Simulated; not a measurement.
A structure of fluorite-type NiSi2 (0 0 1) on Si0.75Ge0.25, ordered (0 0 1), half a monolayer of S at both interfaces (film strained to the substrate, faces as cut) off equilibrium:

```yaml
crystal:
  lattice:
    - [5.53257, 0.00000, 0.02518]
    - [0.00000, 5.53278, 0.21055]
    - [2.01109, -1.10572, 28.25891]
  atoms:
    - { symbol: Ge, position: [0.00329, 0.14180, 0.09713] }
    - { symbol: Si, position: [0.49868, 0.64376, 0.09958] }
    - { symbol: Ge, position: [0.59488, 0.18540, 0.99963] }
    - { symbol: Si, position: [0.04882, 0.65388, 0.00082] }
    - { symbol: Si, position: [0.28070, 0.40710, 0.04925] }
    - { symbol: Si, position: [0.76580, 0.88036, 0.04986] }
    - { symbol: Ge, position: [0.91650, 0.13477, 0.29380] }
    - { symbol: Si, position: [0.41509, 0.63614, 0.29391] }
    - { symbol: Si, position: [0.72968, 0.39303, 0.14690] }
    - { symbol: Si, position: [0.22502, 0.88445, 0.14759] }
    - { symbol: Ge, position: [0.45874, 0.13772, 0.19623] }
    - { symbol: Si, position: [0.95690, 0.63647, 0.19600] }
    - { symbol: Si, position: [0.18583, 0.39175, 0.24491] }
    - { symbol: Si, position: [0.68570, 0.87710, 0.24496] }
    - { symbol: Ge, position: [0.89020, 0.08775, 0.49155] }
    - { symbol: Si, position: [0.31957, 0.65741, 0.48811] }
    - { symbol: Si, position: [0.64615, 0.39162, 0.34221] }
    - { symbol: Si, position: [0.14592, 0.87894, 0.34310] }
    - { symbol: Ge, position: [0.38011, 0.13768, 0.39148] }
    - { symbol: Si, position: [0.87574, 0.63259, 0.39125] }
    - { symbol: Si, position: [0.10882, 0.39180, 0.43986] }
    - { symbol: Si, position: [0.61105, 0.87792, 0.43966] }
    - { symbol: Ni, position: [0.74076, 0.20217, 0.74068] }
    - { symbol: Ni, position: [0.21580, 0.72242, 0.74051] }
    - { symbol: Ni, position: [0.27467, 0.23626, 0.65558] }
    - { symbol: Ni, position: [0.75519, 0.69830, 0.64249] }
    - { symbol: Ni, position: [0.64644, 0.19274, 0.91999] }
    - { symbol: Ni, position: [0.14012, 0.69036, 0.92270] }
    - { symbol: Ni, position: [0.19461, 0.20267, 0.82968] }
    - { symbol: Ni, position: [0.68200, 0.69347, 0.82911] }
    - { symbol: Si, position: [0.98277, 0.46785, 0.69427] }
    - { symbol: Si, position: [0.50041, 0.95084, 0.69516] }
    - { symbol: Si, position: [0.50010, 0.46979, 0.69901] }
    - { symbol: Si, position: [0.98573, 0.95048, 0.69349] }
    - { symbol: Si, position: [0.57227, 0.38199, 0.60104] }
    - { symbol: Si, position: [0.05545, 0.94778, 0.60617] }
    - { symbol: Si, position: [0.99974, 0.38836, 0.60552] }
    - { symbol: Si, position: [0.49435, 0.94422, 0.60779] }
    - { symbol: Si, position: [0.91330, 0.44243, 0.88031] }
    - { symbol: Si, position: [0.41578, 0.94158, 0.87803] }
    - { symbol: Si, position: [0.41692, 0.45067, 0.88200] }
    - { symbol: Si, position: [0.91067, 0.94921, 0.87878] }
    - { symbol: Si, position: [0.45312, 0.45133, 0.78642] }
    - { symbol: Si, position: [0.95304, 0.95214, 0.78949] }
    - { symbol: Si, position: [0.96223, 0.45719, 0.78864] }
    - { symbol: Si, position: [0.46010, 0.95640, 0.78682] }
    - { symbol: S, position: [0.54496, 0.40039, 0.52353] }
    - { symbol: S, position: [0.22323, 0.98251, 0.97414] }
```

Level of theory: PBE (plane waves to 420 eV, PAW). No spin–orbit coupling; the runs are not spin-polarised. Its k-point mesh 5×5×1, Fermi–Dirac width 0.05 eV.

Q: What forces act on the atoms (eV/Å, in the order given), and what is the pressure?

A: 
```json
[
 {"atom": "Ge1", "Fx": "0.111", "Fy": "0.055", "Fz": "0.004"},
 {"atom": "Si2", "Fx": "-0.019", "Fy": "0.154", "Fz": "0.236"},
 {"atom": "Ge3", "Fx": "-0.291", "Fy": "-0.315", "Fz": "0.733"},
 {"atom": "Si4", "Fx": "-0.175", "Fy": "-0.490", "Fz": "0.601"},
 {"atom": "Si5", "Fx": "0.023", "Fy": "-0.392", "Fz": "-0.149"},
 {"atom": "Si6", "Fx": "-0.127", "Fy": "0.145", "Fz": "-0.093"},
 {"atom": "Ge7", "Fx": "0.010", "Fy": "-0.002", "Fz": "-0.046"},
 {"atom": "Si8", "Fx": "-0.022", "Fy": "0.027", "Fz": "-0.031"},
 {"atom": "Si9", "Fx": "-0.036", "Fy": "-0.072", "Fz": "-0.023"},
 {"atom": "Si10", "Fx": "0.061", "Fy": "0.042", "Fz": "0.020"},
 {"atom": "Ge11", "Fx": "0.011", "Fy": "0.030", "Fz": "-0.022"},
 {"atom": "Si12", "Fx": "0.022", "Fy": "0.068", "Fz": "-0.001"},
 {"atom": "Si13", "Fx": "0.059", "Fy": "-0.023", "Fz": "0.023"},
 {"atom": "Si14", "Fx": "0.012", "Fy": "0.073", "Fz": "0.023"},
 {"atom": "Ge15", "Fx": "-0.006", "Fy": "0.070", "Fz": "0.181"},
 {"atom": "Si16", "Fx": "-0.362", "Fy": "0.447", "Fz": "-0.165"},
 {"atom": "Si17", "Fx": "0.022", "Fy": "-0.038", "Fz": "-0.027"},
 {"atom": "Si18", "Fx": "0.047", "Fy": "-0.008", "Fz": "0.021"},
 {"atom": "Ge19", "Fx": "0.058", "Fy": "-0.041", "Fz": "-0.062"},
 {"atom": "Si20", "Fx": "0.062", "Fy": "-0.024", "Fz": "-0.124"},
 {"atom": "Si21", "Fx": "-0.134", "Fy": "-0.151", "Fz": "0.274"},
 {"atom": "Si22", "Fx": "0.056", "Fy": "0.126", "Fz": "0.319"},
 {"atom": "Ni23", "Fx": "-0.453", "Fy": "-0.021", "Fz": "0.398"},
 {"atom": "Ni24", "Fx": "0.199", "Fy": "-0.539", "Fz": "0.402"},
 {"atom": "Ni25", "Fx": "-0.340", "Fy": "-0.435", "Fz": "-0.079"},
 {"atom": "Ni26", "Fx": "-0.018", "Fy": "-0.180", "Fz": "0.489"},
 {"atom": "Ni27", "Fx": "0.150", "Fy": "0.218", "Fz": "-0.647"},
 {"atom": "Ni28", "Fx": "0.061", "Fy": "0.540", "Fz": "-0.752"},
 {"atom": "Ni29", "Fx": "-0.115", "Fy": "-0.032", "Fz": "0.904"},
 {"atom": "Ni30", "Fx": "0.106", "Fy": "0.040", "Fz": "0.522"},
 {"atom": "Si31", "Fx": "0.210", "Fy": "0.035", "Fz": "0.425"},
 {"atom": "Si32", "Fx": "-0.080", "Fy": "0.242", "Fz": "0.130"},
 {"atom": "Si33", "Fx": "0.037", "Fy": "0.042", "Fz": "-0.362"},
 {"atom": "Si34", "Fx": "0.211", "Fy": "0.233", "Fz": "0.043"},
 {"atom": "Si35", "Fx": "-0.533", "Fy": "-0.083", "Fz": "-0.280"},
 {"atom": "Si36", "Fx": "-0.022", "Fy": "0.008", "Fz": "-0.784"},
 {"atom": "Si37", "Fx": "0.745", "Fy": "0.271", "Fz": "-0.697"},
 {"atom": "Si38", "Fx": "-0.077", "Fy": "0.181", "Fz": "-0.827"},
 {"atom": "Si39", "Fx": "0.061", "Fy": "0.107", "Fz": "0.168"},
 {"atom": "Si40", "Fx": "-0.122", "Fy": "-0.067", "Fz": "-0.005"},
 {"atom": "Si41", "Fx": "-0.020", "Fy": "-0.047", "Fz": "-0.093"},
 {"atom": "Si42", "Fx": "0.058", "Fy": "-0.141", "Fz": "0.245"},
 {"atom": "Si43", "Fx": "-0.078", "Fy": "-0.074", "Fz": "-0.002"},
 {"atom": "Si44", "Fx": "-0.080", "Fy": "0.132", "Fz": "-0.476"},
 {"atom": "Si45", "Fx": "0.039", "Fy": "-0.115", "Fz": "-0.642"},
 {"atom": "Si46", "Fx": "0.065", "Fy": "0.097", "Fz": "-0.275"},
 {"atom": "S47", "Fx": "0.353", "Fy": "-0.486", "Fz": "0.249"},
 {"atom": "S48", "Fx": "0.263", "Fy": "0.394", "Fz": "0.252"}
]
```

Pressure: 0.70 GPa.
